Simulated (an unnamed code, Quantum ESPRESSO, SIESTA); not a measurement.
One structure in several programs: AlCuNi6 (P1, 8 atoms in the cell)

Self-consistent single point, at a second geometry (atoms moved at random). First geometry:

```yaml
crystal:
  lattice:
    - [3.54276, 0.00000, 0.00000]
    - [0.00000, 3.54276, 0.00000]
    - [0.00000, 0.00000, 7.09129]
  atoms:
    - { symbol: Al, position: [0.00000, 0.00000, 0.00000] }
    - { symbol: Cu, position: [0.00000, 0.00000, 0.50000] }
    - { symbol: Ni, position: [0.50000, 0.50000, 0.00000], spin: 2.0 }
    - { symbol: Ni, position: [0.50000, 0.50000, 0.50000], spin: 2.0 }
    - { symbol: Ni, position: [0.50000, 0.00000, 0.25060], spin: 2.0 }
    - { symbol: Ni, position: [0.50000, 0.00000, 0.74940], spin: 2.0 }
    - { symbol: Ni, position: [0.00000, 0.50000, 0.25060], spin: 2.0 }
    - { symbol: Ni, position: [0.00000, 0.50000, 0.74940], spin: 2.0 }
```
(The spins are starting values, not results.)

Second geometry:
```
AlCuNi6
1.0
    3.54276     0.00000     0.00000
    0.00000     3.54276     0.00000
    0.00000     0.00000     7.09129
Al Cu Ni
1 1 6
Cartesian
 -0.02834  -0.06078  -0.01274
  0.00395   0.00255   3.57102
  1.76667   1.76110   0.04294
  1.81428   1.81737   3.54665
  1.77922  -0.00435   1.73083
  1.75273  -0.01178   5.31248
  0.00842   1.79697   1.76374
 -0.01140   1.78444   5.31896
```
Moments meant for the start (each program seeds them in its own way; μB, in the order of the atoms Al Cu Ni Ni Ni Ni Ni Ni): 0.0 0.0 2.0 2.0 2.0 2.0 2.0 2.0.

Shared settings, as the unnamed code writes them: kpoints.mp_grid.grid = 5 5 3; scf.occupations.method = gaussian; scf.occupations.width = 0.0037 Ry. Potentials and cutoffs stand in the table.

```
code                                                                                                                                 model  ΔF from the first geometry (meV/atom)  pressure (GPa)  largest force (eV/Å)  size of the net moment (μB/atom)       cutoff
----------------  ------------------------------------------------------------------------------------------------------------------------  -------------------------------------  --------------  --------------------  --------------------------------  -----------
Quantum ESPRESSO                                                                            LDA (PZ), PSlibrary PAW (LDA) pseudopotentials                                    9.4          -12.62                 0.638                              0.26        55 Ry
unnamed                                                                                                LDA (PW92), PAW files made with PBE                                    9.1          -12.89                 0.619                              0.26      30.9 Ry
SIESTA            LDA PW92, numerical atomic orbitals DZP, PseudoDojo LDA standard norm-conserving potentials (rewritten from UPF to PSML)                                    8.8          -14.20                 0.622                              0.27  grid 300 Ry
```

Size of the force on each atom (eV/Å): Sizes of forces hide their directions.

| code | Al1 | Cu2 | Ni3 | Ni4 | Ni5 | Ni6 | Ni7 | Ni8 |
|---|---|---|---|---|---|---|---|---|
| Quantum ESPRESSO | 0.558 | 0.387 | 0.494 | 0.481 | 0.638 | 0.201 | 0.491 | 0.287 |
| unnamed code | 0.543 | 0.376 | 0.476 | 0.464 | 0.619 | 0.192 | 0.475 | 0.278 |
| SIESTA | 0.622 | 0.271 | 0.413 | 0.365 | 0.576 | 0.178 | 0.474 | 0.302 |

In all three programs the net moment ends far below its start, at 0.26 to 0.27 μB/atom: the starting moments were set high, and the programs agree on the weakly magnetic state.

The spread over the programs that give each value: ΔF from the first geometry within 0.6 meV/atom; pressure within 1.58 GPa; largest force within 0.019 eV/Å; size of the net moment within 0.01 μB/atom.

SIESTA uses small atom-centred bases, whose incompleteness enters pressures, forces and empty levels differently from a plane-wave cutoff. The unnamed code's pressure is given at a fixed set of plane waves, as the other plane-wave codes print theirs; with its correction for the finite basis it is -12.82 GPa. The same LDA comes in different parametrisations, which differ slightly. In the pressure, SIESTA (by 1.45) lies more than 1 GPa from the median of the plane-wave programs. In the force vectors, SIESTA (by 0.111) lies more than 0.08 eV/Å from the median of the plane-wave programs.

The shared mesh is coarse (it stands for a supercell whose shortest vector is 18 Å), so the values are not converged in it.

The starting cell comes from a database of computed structures (which also holds hypothetical and non-ambient phases and stackings), without a prior relaxation at this level. For this run, on top of that: atoms moved at random.

Keys are those of the unnamed code.
